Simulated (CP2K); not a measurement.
**CP2K run on ZnS (P6_3mc, 16 atoms in the cell): self-consistent single point**

Computed with PBE, GPW, DZVP-MOLOPT-SR-GTH basis, GTH-PBE potentials (GTH_POTENTIALS) (CP2K).

Input as run:

```
&GLOBAL
  PROJECT calc
  RUN_TYPE ENERGY_FORCE
  PRINT_LEVEL LOW
&END GLOBAL
&FORCE_EVAL
  METHOD Quickstep
  STRESS_TENSOR ANALYTICAL
  &DFT
    BASIS_SET_FILE_NAME BASIS_MOLOPT
    POTENTIAL_FILE_NAME GTH_POTENTIALS
    &QS
      METHOD GPW
      EPS_DEFAULT 1E-10
    &END QS
    &MGRID
      CUTOFF 600
      REL_CUTOFF 50
      NGRIDS 5
    &END MGRID
    &SCF
      SCF_GUESS ATOMIC
      EPS_SCF 1E-6
      MAX_SCF 100
      ADDED_MOS 23
      &DIAGONALIZATION
        ALGORITHM STANDARD
      &END DIAGONALIZATION
      &MIXING
        METHOD BROYDEN_MIXING
        ALPHA 0.3
        NBUFFER 10
      &END MIXING
    &END SCF
    &KPOINTS
      SCHEME MONKHORST-PACK 8 8 2
      GAMMA_CENTERED T
    &END KPOINTS
    &XC
      &XC_FUNCTIONAL PBE
      &END XC_FUNCTIONAL
    &END XC
    &PRINT
      &MO
        EIGENVALUES T
        OCCUPATION_NUMBERS T
        NDIGITS 8
        FILENAME mo
        &EACH
          QS_SCF 0
        &END EACH
        ADD_LAST NUMERIC
      &END MO
      &MULLIKEN OFF
      &END MULLIKEN
    &END PRINT
  &END DFT
  &SUBSYS
    &CELL
      ABC 3.73298400 3.73298315 24.39811900
      ALPHA_BETA_GAMMA 90.00000000 90.00000000 120.00000749
      PERIODIC XYZ
    &END CELL
    &COORD
      Zn      -0.00000187     2.15523974    18.29639342
      Zn       1.86649387     1.07761826     6.09733392
      Zn      -0.00000187     2.15523974     3.04464127
      Zn       1.86649387     1.07761826    15.24370077
      Zn       0.00000000     0.00000000     0.00097592
      Zn       0.00000000     0.00000000    12.20003542
      Zn       1.86649387     1.07761826    21.35616152
      Zn      -0.00000187     2.15523974     9.15710202
      S        0.00000000     0.00000000    14.48540723
      S        0.00000000     0.00000000     2.28634773
      S        1.86649387     1.07761826    23.64153333
      S       -0.00000187     2.15523974    11.44247383
      S       -0.00000187     2.15523974     5.33098900
      S        1.86649387     1.07761826    17.53004850
      S        1.86649387     1.07761826     8.39124507
      S       -0.00000187     2.15523974    20.59030457
    &END COORD
    &KIND Zn
      BASIS_SET DZVP-MOLOPT-SR-GTH-q12
      POTENTIAL GTH-PBE-q12
    &END KIND
    &KIND S
      BASIS_SET DZVP-MOLOPT-SR-GTH-q6
      POTENTIAL GTH-PBE-q6
    &END KIND
  &END SUBSYS
  &PRINT
    &FORCES ON
    &END FORCES
    &STRESS_TENSOR ON
    &END STRESS_TENSOR
  &END PRINT
&END FORCE_EVAL
```

The program printed (abridged):

```
 GLOBAL| Method name                                                        CP2K
 GLOBAL| Project name                                                       calc
 GLOBAL| Run type                                                   ENERGY_FORCE

 TOTAL NUMBERS AND MAXIMUM NUMBERS

  Total number of            - Atomic kinds:                                   2
                             - Atoms:                                         16
                             - Shell sets:                                    16
                             - Shells:                                        96
                             - Primitive Cartesian functions:                 80
                             - Cartesian basis functions:                    352
                             - Spherical basis functions:                    304

  Maximum angular momentum of- Orbital basis functions:                        3
                             - Local part of the GTH pseudopotential:          0
                             - Non-local part of the GTH pseudopotential:      4

 SCF PARAMETERS         Density guess:                                    ATOMIC
                        max_scf:                                             100
                        max_diis:                                              4
                        eps_scf:                                        1.00E-06
                        eps_diis:                                       1.00E-01
                        eps_eigval:                                     1.00E-05
                        level_shift [a.u.]:                             0.000000
                        added MOs                                        23    0
                        Mixing method:                            BROYDEN_MIXING
                                                charge density mixing in g-space
                        No outer SCF

 Extrapolation method: initial_guess

 Number of electrons:                                                        144
 Number of occupied orbitals:                                                 72
 Number of molecular orbitals:                                                95

 Number of orbital functions:                                                304
 Number of independent orbital functions:                                    304

 SCF WAVEFUNCTION OPTIMIZATION

  Step     Update method      Time    Convergence         Total energy    Change
     1 NoMix/Diag. 0.30E+00      -     1.63725293      -567.2816207215 -5.67E+02
     2 Broy./Diag. 0.30E+00      -     0.07649247      -565.9773265574  1.30E+00
     3 Broy./Diag. 0.30E+00      -     0.04497693      -565.8832607749  9.41E-02
     4 Broy./Diag. 0.30E+00      -     0.01494942      -566.2832590937 -4.00E-01
     5 Broy./Diag. 0.30E+00      -     0.00416131      -566.5385838700 -2.55E-01
     6 Broy./Diag. 0.30E+00      -     0.00180373      -566.4244006466  1.14E-01
     7 Broy./Diag. 0.30E+00      -     0.00005947      -566.3668115039  5.76E-02
     8 Broy./Diag. 0.30E+00      -     0.00015238      -566.3644738442  2.34E-03
     9 Broy./Diag. 0.30E+00      -     0.00001149      -566.3659381828 -1.46E-03
    10 Broy./Diag. 0.30E+00      -     0.00000559      -566.3662908102 -3.53E-04
    11 Broy./Diag. 0.30E+00      -     0.00000054      -566.3663358683 -4.51E-05

  *** SCF run converged in    11 steps ***

  Electronic density on regular grids:       -143.9999998126        0.0000001874
  Core density on regular grids:              143.9999999851       -0.0000000149
  Total charge density on r-space grids:        0.0000001725
  Total charge density g-space grids:           0.0000001725

  Overlap energy of the core charge distribution:               0.00000003288027
  Self energy of the core charge distribution:               -830.63878182829330
  Core Hamiltonian energy:                                    247.76022874272132
  Hartree energy:                                             107.09299679519141
  Exchange-correlation energy:                                -90.58077961082942

  Total energy:                                              -566.36633586832966

 ENERGY| Total FORCE_EVAL ( QS ) energy [hartree]           -566.366334109808918

 FORCES| Atomic forces [hartree/bohr]
 FORCES|   Atom     x               y               z               |f|
 FORCES|      1  1.44311221E-06 -9.69332156E-07  2.90598469E-04   2.90603669E-04
 FORCES|      2 -1.44293846E-06  9.69026340E-07  2.90598472E-04   2.90603670E-04
 FORCES|      3  1.18683894E-06 -6.84897749E-07 -4.58525971E-04   4.58528019E-04
 FORCES|      4 -1.18629554E-06  6.83941101E-07 -4.58525995E-04   4.58528039E-04
 FORCES|      5  2.90275162E-07 -1.66889467E-07  3.31010906E-04   3.31011076E-04
 FORCES|      6 -2.90634628E-07  1.67522474E-07  3.31010922E-04   3.31011092E-04
 FORCES|      7 -1.44216990E-06  8.29534943E-07  1.06373072E-03   1.06373202E-03
 FORCES|      8  1.44235586E-06 -8.29862246E-07  1.06373070E-03   1.06373200E-03
 FORCES|      9  2.95666365E-07 -1.70157588E-07 -3.54914330E-05   3.54930724E-05
 FORCES|     10 -2.96070974E-07  1.70870039E-07 -3.54914319E-05   3.54930781E-05
 FORCES|     11 -3.45637285E-07  1.98049319E-07 -4.60113149E-04   4.60113322E-04
 FORCES|     12  3.46020787E-07 -1.98724655E-07 -4.60113148E-04   4.60113321E-04
 FORCES|     13  5.99557580E-07 -3.42815220E-07  1.43217715E-05   1.43384145E-05
 FORCES|     14 -5.99535610E-07  3.42776502E-07  1.43217628E-05   1.43384040E-05
 FORCES|     15 -6.07169473E-07  3.57557808E-07 -4.08547847E-04   4.08548454E-04
 FORCES|     16  6.07168787E-07 -3.57556583E-07 -4.08547860E-04   4.08548467E-04
 FORCES| Sum     5.43827835E-10 -9.57138596E-10  6.73966883E-04
 FORCES| Total atomic force                                       6.73966883E-04

 STRESS| Analytical stress tensor [bar]
 STRESS|                        x                   y                   z
 STRESS|      x        8.33242920477E+04  -1.56811684744E+00  -1.66699411780E-07
 STRESS|      y       -1.56811684744E+00   8.33233424878E+04   3.05829641440E-07
 STRESS|      z       -1.66699411780E-07   3.05829641440E-07   8.33329806565E+04
 STRESS| 1/3 Trace                                             8.33268717307E+04
```

The run converged in 11 iterations.

The starting cell comes from a database of computed structures (which also holds hypothetical and non-ambient phases and stackings), without a prior relaxation at this level. Its lattice was rescaled by a random factor within 2.5 % of one. Values carry the incompleteness of an atom-centred basis. With a pressure of about 8 GPa the cell is away from its equilibrium volume at this level.

Cost on one core of a shared machine: roughly 3 min.
